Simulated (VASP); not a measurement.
# ZnS: band gap against strain

ZnS (zinc blende, F-43m, 20.135 Å³/atom at rest, cube axes along x, y and z) under an equal strain ε along x and y, with z held. PBE in VASP (plane waves, PAW), 480 eV, 10×10×10 Γ-centred mesh, Gaussian smearing 0.05 eV; ions are relaxed within the symmetry of each cell. Gaps are the smallest on the run's k-mesh, which can miss an edge that lies off it, without spin-orbit coupling; in all rows the valence edge lies at Γ and the conduction edge at Γ.

Here s stands for strain and Eg for gap.

| strain (%) | gap (eV) |
|---|---|
| 0.00 | 2.025 |
| 0.50 | 1.970 |
| 1.00 | 1.917 |
| 1.50 | 1.864 |
| 3.00 | ? |

Fit Eg of the 4 rows that show it with a straight line. Means: s 0.75000, Eg 1.9440. About the means, the sum of products is -0.13400 and the sum of squares of s is 1.2500; the slope is their ratio. Least squares gives Eg = 2.0244 - 0.10720·s. Residuals (row less fit): 0.0006, -0.0008, -0.0002, 0.0004; standard error 0.0008 (degrees of freedom: 2). Over these rows the gap moves by -11 ± 0.07 eV per unit strain.

Question: Estimate the missing Eg (s = 3.00); what did the run itself give?

Answer: Eg = 2.0244 - 0.10720 × 3.0 = 1.7028 eV. The calculation gives 1.709 eV, 0.0062 eV above the prediction (2.0 % of the range of Eg in the table). The row lies outside the fitted rows, so this is an extrapolation. From the scatter of the fitted rows alone, a prediction at this place has a standard error of 0.0018 eV, so the miss is 3.4 times that.

One order more, fitted to all 7 runs of the series, follows each within 0.001, so the miss is the next term of a smooth law. Rows are the converged runs of the series near zero and its far end; series whose fitted rows scatter by over a few per cent of the range, as at a crossing or softening among them, aren't shown in this form. Most that stay on the fit to the last digits aren't either.
